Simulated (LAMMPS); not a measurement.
Melts of Al (fcc) cooled to 300 K at several rates.

Method: classical MD, pair style bop, file AlCu.bop.table; code LAMMPS. Each rate was run once, with 108 atoms at zero pressure; so small a cell can affect whether the melt crystallises. The energies compare the cooled sample and the fcc crystal after both were relaxed to 0 K; density and coordination are at 300 K.

```tsv
cooling rate (K/s)	energy above the crystal	state	density	coordination number	rough cost
3e+12	0.029 eV/atom	glass	2.66 g/cm³ (one sample)	12.1 (counted to 3.58 Å)	16 core-minutes
1e+13	0.037 eV/atom	glass	2.67 g/cm³ (one sample)	11.6 (counted to 3.54 Å)	13 core-minutes
1e+14	0.047 eV/atom	glass	2.64 g/cm³ (one sample)	11.1 (counted to 3.46 Å)	11 core-minutes
```

The coordination numbers are counted to different distances, which accounts for part of their trend.

Costs are rough and include melting and analysis.
